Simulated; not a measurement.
Base system: GaP in the zinc blende structure (space group F-43m, No. 216; a = 5.391 Å). Axes: x, y, z lie along the cube axes.

All numbers come from LDA, scalar-relativistic without spin-orbit coupling.

Strains are applied to the cell and any free atomic positions relax.

One change was made to it. Results:

```csv
quantity,base,after
"valence-band top at Γ (three highest levels, from the VBM)","0.00, 0.00, 0.00 eV","0.00, -0.17, -0.17 eV"
shortest interatomic distance,2.335 Å,2.311 Å
```

Name the change that was made.
(A) uniaxial strain ε_zz = −3.00 %
(B) uniaxial strain ε_zz = +2.50 %
(C) uniaxial strain ε_zz = −1.00 %

A, uniaxial strain ε_zz = −3.00 %. For comparison, the valence-band top at Γ in the other runs: uniaxial strain ε_zz = −1.00 % gives 0.00, -0.06, -0.06 eV; uniaxial strain ε_zz = +2.50 % gives 0.00, 0.00, -0.15 eV.

No phonon test of stability was made.
